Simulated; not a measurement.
# A computed series for SiS2: pressure series

Start from SiS$_{2}$ (space group Ibam, No. 72; a = 5.803 Å, b = 9.892 Å, c = 5.546 Å; made of chains).

Cell and atoms are relaxed at each pressure.

All numbers come from DFT with r2SCAN, PAW potentials and a 500 eV plane-wave cutoff, scalar-relativistic without spin-orbit coupling.

| variant | electron mass | band gap | density | smallest direct gap |
|---|---|---|---|---|
| base | 0.82 mₑ along a, 1.2 mₑ along b, 0.76 mₑ along c (off the special points) | 3.31 eV | 1.92 g/cm³ | 3.61 eV |
| pressure 0.3 GPa | 0.73 mₑ along a, 0.85 mₑ along b, 1.2 mₑ along c (off the special points) | ___ | ___ | ___ |
| pressure 0.7 GPa | 0.70 mₑ along a, 0.87 mₑ along b, 1.2 mₑ along c (off the special points) | 3.16 eV | 2.08 g/cm³ | 3.50 eV |
| pressure 1.5 GPa | 0.66 mₑ along a, 0.91 mₑ along b, 1.1 mₑ along c (off the special points) | 3.05 eV | 2.19 g/cm³ | 3.44 eV |
| pressure 5 GPa | 0.57 mₑ along a, 0.47 mₑ along b, 2.4 mₑ along c (at X) | 2.72 eV | 2.48 g/cm³ | 3.32 eV |
| pressure 7.5 GPa | 0.54 mₑ along a, 0.45 mₑ along b, 1.2 mₑ along c (at X) | 2.59 eV | 2.61 g/cm³ | 3.29 eV |
| pressure 10 GPa | 0.51 mₑ along a, 0.44 mₑ along b, 0.87 mₑ along c (at X) | 2.51 eV | 2.73 g/cm³ | 2.97 eV |

**Question.** Fill in the withheld entries from the trend.

**Answer.** 
- pressure 0.3 GPa, band gap: 3.25 eV
- pressure 0.3 GPa, density: 2.00 g/cm³
- pressure 0.3 GPa, smallest direct gap: 3.54 eV

Load acts through the strain it causes; cell and atoms are relaxed under it. Masses are band curvatures over ±0.01 Å⁻¹ around the lowest sampled k-point. Off the special points this can lie beside the true band minimum, and it moves in steps between rows, so jumps in the masses along b and c there can come from the sampling and not from the pressure. Stability against distortions was not tested. Competing high-pressure phases were not computed. No dispersion term is included, though the crystal is made of layers, chains or molecules, so its spacings can come out too wide.
